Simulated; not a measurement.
# How a calculation on the (110) slab of NaI (cut from a parent of space group no. 225; 16 atoms in the cell) responds to its settings

```
CELL_PARAMETERS angstrom
      6.37229     0.00000     0.00000
      0.00000     9.01178     0.00000
      0.00000     0.00000    22.82780
ATOMIC_POSITIONS crystal
  Na 0.00000 0.62500 0.45015
  Na 0.50000 0.37500 0.35045
  Na 0.50000 0.87500 0.35045
  Na 0.00000 0.12500 0.45015
  Na 0.00000 0.12500 0.64955
  Na 0.50000 0.87500 0.54985
  Na 0.50000 0.37500 0.54985
  Na 0.00000 0.62500 0.64955
  I  0.00000 0.87500 0.35045
  I  0.50000 0.12500 0.45015
  I  0.50000 0.62500 0.45015
  I  0.00000 0.37500 0.35045
  I  0.00000 0.37500 0.54985
  I  0.50000 0.62500 0.64955
  I  0.50000 0.12500 0.64955
  I  0.00000 0.87500 0.54985
```

Base run A: PBE, PAW files run with an electronic-structure code, self-consistent single point.

Its settings: kpoints.mp_grid.grid = 4 3 1; hamiltonian.xc = pbe; hamiltonian.pseudopotentials = {kind: paw} (the program's default PAW files); scf.occupations.method = methfessel_paxton; scf.occupations.width = 0.05 eV.

The starting cell comes from a database of computed structures (which also holds hypothetical and non-ambient phases and stackings), without a prior relaxation at this level. The slab is cut from that crystal, and its faces are unrelaxed. Its lattice was rescaled in the plane by a random factor within 2.5 % of one. Spin-orbit coupling is off. Spin polarisation is off, though cut faces can carry moments; a gap of a slab can lie between surface states.

A dash stands where there is no value to compare (another energy zero or no entropy term, no result, no spin, no clean gap, or a mesh too coarse for one). 

Runs:
- B: hamiltonian.dispersion: default → d3bj [PBE-D3BJ]
- C: hamiltonian.dispersion: default → d3bjatm [PBE-D3BJ-ATM]
- D: hamiltonian.dispersion: default → d4 [PBE-D4]

```csv
run,largest force (eV/Å),gap on the mesh (eV),dispersion energy (eV/atom)
A,0.243,3.031,–
B,0.292,3.031,-0.193
C,0.290,3.031,-0.187
D,0.266,3.031,-0.143
```

Run B against A: The largest force goes from 0.243 to 0.292 eV/Å and the gap on the mesh stays at 3.031 eV.

Run D against A: The largest force goes from 0.243 to 0.266 eV/Å and the gap on the mesh stays at 3.031 eV.

Run C against A: The largest force goes from 0.243 to 0.290 eV/Å and the gap on the mesh stays at 3.031 eV.

Keys are those of the program.
